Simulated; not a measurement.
We consider SrHfO3 (I4/mcm, No. 140, 10 atoms in the cell; start mp-3721; a measured phase of this formula has another space group), described by PBEsol+SOC (plane waves, PAW).

Settings: plane-wave cutoff 520 eV, 8×8×8 k mesh, Fermi–Dirac smearing 0.01 eV, PAW data made under PBE.

Cell (relaxed with PBEsol):

```yaml
crystal:
  lattice:
    - [-2.85721, 2.85721, 4.13578]
    - [2.85721, -2.85721, 4.13578]
    - [2.85721, 2.85721, -4.13578]
  atoms:
    - { symbol: Sr, position: [0.25000, 0.75000, 0.50000] }
    - { symbol: Sr, position: [0.75000, 0.25000, 0.50000] }
    - { symbol: Hf, position: [0.50000, 0.50000, 0.00000] }
    - { symbol: Hf, position: [0.00000, 0.00000, 0.00000] }
    - { symbol: O, position: [0.69254, 0.19254, 0.88508] }
    - { symbol: O, position: [0.30746, 0.80746, 0.11492] }
    - { symbol: O, position: [0.19254, 0.30746, 0.50000] }
    - { symbol: O, position: [0.80746, 0.69254, 0.50000] }
    - { symbol: O, position: [0.75000, 0.75000, 0.00000] }
    - { symbol: O, position: [0.25000, 0.25000, 0.00000] }
```

Question: Give the computed band gap.

Answer: 
- band gap: 3.95 eV

The computed numbers hold no vibrational or temperature effects.

Computing time: roughly 5 core-minutes.

A start named mp-… is a Materials Project structure, which need not be a measured phase.

The program is an electronic-structure code.
